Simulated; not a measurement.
A structure of Au-slab on Al2O3(0001)-slab (a run towards one local minimum of the spacing) (the planes next to the gap being Al/O below and Au above; layers strained to one cell) off equilibrium:

```
CELL_PARAMETERS angstrom
      4.87057     0.00000     0.00000
     -2.43528     4.21803     0.00000
      0.00000     0.00000    35.67100
ATOMIC_POSITIONS crystal
  Al 0.00000 0.00000 0.31363
  Al 0.66667 0.33333 0.25231
  Al 0.33333 0.66667 0.29980
  Al 0.66667 0.33333 0.36112
  O  0.69380 0.00000 0.27605
  O  0.30619 0.30619 0.27605
  O  0.63953 0.66667 0.33737
  O  0.33333 0.97286 0.33737
  O  0.02714 0.36047 0.33737
  O  0.00000 0.69380 0.27605
  Al 0.66667 0.33333 0.43628
  Al 0.33333 0.66667 0.37496
  Al 0.00000 0.00000 0.42245
  Al 0.33333 0.66667 0.48377
  O  0.36047 0.33333 0.39870
  O  0.97286 0.63953 0.39870
  O  0.30620 0.00000 0.46003
  O  0.00000 0.30619 0.46003
  O  0.69380 0.69380 0.46003
  O  0.66667 0.02714 0.39870
  Au 0.00000 0.00000 0.54861
  Au 0.33333 0.66667 0.54861
  Au 0.66667 0.33333 0.54861
  Au 0.66667 0.66667 0.61497
  Au 0.00000 0.33333 0.61497
  Au 0.33333 0.00000 0.61497
  Au 0.66667 0.00000 0.68133
  Au 0.00000 0.66667 0.68133
  Au 0.33333 0.33333 0.68133
  Au 0.00000 0.00000 0.74769
  Au 0.33333 0.66667 0.74769
  Au 0.66667 0.33333 0.74769
```

Calculation: PBE+D3(BJ) (plane waves to 420 eV, PAW). No spin–orbit coupling. Its k-point mesh 8×8×1, Fermi–Dirac width 0.05 eV. A dipole correction is on.

**Question.** What forces act on the atoms (eV/Å, in the order given)?

**Answer.** 
```tsv
atom	Fx	Fy	Fz
Al1	0.000	0.000	-1.673
Al2	0.000	0.000	6.754
Al3	0.000	0.000	-0.680
Al4	0.000	0.000	0.001
O5	-1.886	0.588	-1.239
O6	1.452	1.340	-1.239
O7	-0.011	0.159	0.019
O8	-0.132	-0.089	0.019
O9	0.143	-0.070	0.019
O10	0.434	-1.927	-1.239
Al11	0.000	0.000	0.739
Al12	0.000	0.000	0.328
Al13	0.000	0.000	1.931
Al14	0.000	0.000	-5.516
O15	0.004	-0.011	-0.260
O16	-0.011	0.001	-0.260
O17	1.512	-0.312	0.502
O18	-0.486	1.466	0.502
O19	-1.027	-1.154	0.502
O20	0.007	0.009	-0.260
Au21	0.000	0.000	-0.908
Au22	0.000	0.000	0.884
Au23	0.000	0.000	-0.814
Au24	0.034	0.006	0.209
Au25	-0.012	-0.032	0.209
Au26	-0.022	0.026	0.209
Au27	0.005	0.011	-0.185
Au28	-0.012	-0.001	-0.185
Au29	0.007	-0.009	-0.185
Au30	0.000	0.000	0.578
Au31	0.000	0.000	0.655
Au32	0.000	0.000	0.583
```
